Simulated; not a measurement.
The parent structure is CdTe in the zinc blende structure (space group F-43m, No. 216; a = 6.489 Å). Axes: x, y, z lie along the cube axes.

Structures relaxed with PBEsol (PAW; 420 eV plane waves; no SOC).

Base:

Simulated powder pattern, Co Kα, λ = 1.79026 Å (kinematic, ideal powder, no thermal factors, no anomalous dispersion; the 14 strongest lines at most, above 2 %, up to 2θ = 90°):

```json
[
 {"2θ (°)": "27.65", "I/Imax (%)": "100", "hkl": "(111)"},
 {"2θ (°)": "45.93", "I/Imax (%)": "77", "hkl": "(220)"},
 {"2θ (°)": "54.46", "I/Imax (%)": "47", "hkl": "(311)"},
 {"2θ (°)": "66.98", "I/Imax (%)": "13", "hkl": "(400)"},
 {"2θ (°)": "73.93", "I/Imax (%)": "19", "hkl": "(331)"},
 {"2θ (°)": "85.04", "I/Imax (%)": "27", "hkl": "(422)"}
]
```

Perturbation: compressive biaxial strain of 0.42 % in the plane normal to [111], as in epitaxy on a mismatched substrate; the out-of-plane cell vector and the atoms relax.

After the change:

Simulated powder pattern, Co Kα, λ = 1.79026 Å (kinematic, ideal powder, no thermal factors, no anomalous dispersion; the 14 strongest lines at most, above 2 %, up to 2θ = 90°):

```tsv
2θ (°)	d (Å)	I/Imax (%)	hkl
27.55	3.760	33	(111)
27.74	3.734	100	(1 -1 1)
45.88	2.296	51	(202)
46.14	2.284	51	(2 -2 0)
54.36	1.960	16	(311)
54.58	1.952	30	(3 -1 1)
54.69	1.949	15	(1 -3 1)
67.11	1.620	17	(400)
73.71	1.492	6.1	(313)
74.00	1.487	6.5	(3 -1 3)
74.28	1.483	13	(3 -3 1)
84.75	1.328	9.1	(422)
85.30	1.321	18	(4 -2 2)
85.48	1.319	8.9	(2 -4 2)
```

The indices refer to the base's conventional cell; one index is shown for lines that coincide. The space group is now R3m (No. 160).

Stability against distortions was not tested.
